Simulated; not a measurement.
# A computed series for Nb: response to strain

Consider Nb in the bcc (W type) structure (space group Im-3m, No. 229; a = 3.3096 Å). Axes: x, y, z lie along the cube axes.

Strains are applied to the cell and any free atomic positions relax; under biaxial strain the out-of-plane vector relaxes too; under stress the whole cell relaxes.

Level of theory: DFT with PBE, PAW potentials and a 420 eV plane-wave cutoff, no spin-orbit coupling.

Notes on the quantities. pressure: mean of the normal stresses, compression positive; energy relative to the base: free energy F.

| change | pressure | energy relative to the base | space group |
|---|---|---|---|
| base | 0.0 GPa | 0 meV/atom | Im-3m (No. 229) |
| biaxial strain +3.81 %, plane normal [001], relaxed out of plane | [?] | [?] | I4/mmm (No. 139) |
| isotropic strain −1.37 % | 7.6 GPa | +17 meV/atom | Im-3m (No. 229) |
| uniaxial strain ε_xx = −0.28 % | 0.5 GPa | +0.1 meV/atom | I4/mmm (No. 139) |
| uniaxial strain ε_yy = +3.59 % | -5.5 GPa | +17 meV/atom | I4/mmm (No. 139) |
| uniaxial stress, 0.5 GPa tension along z | – | +0.1 meV/atom | I4/mmm (No. 139) |

Q: Complete the table.

A: 
- biaxial strain +3.81 %, plane normal [001], relaxed out of plane, pressure: -4.4 GPa
- biaxial strain +3.81 %, plane normal [001], relaxed out of plane, energy relative to the base: +31 meV/atom

Without a gap, meshes like the base's 20×20×20 leave anisotropic stresses uncertain by several tenths of a GPa, and small strain energies with them. Beyond what the load breaks, stability against distortions was not tested. All final runs are without spin polarisation.
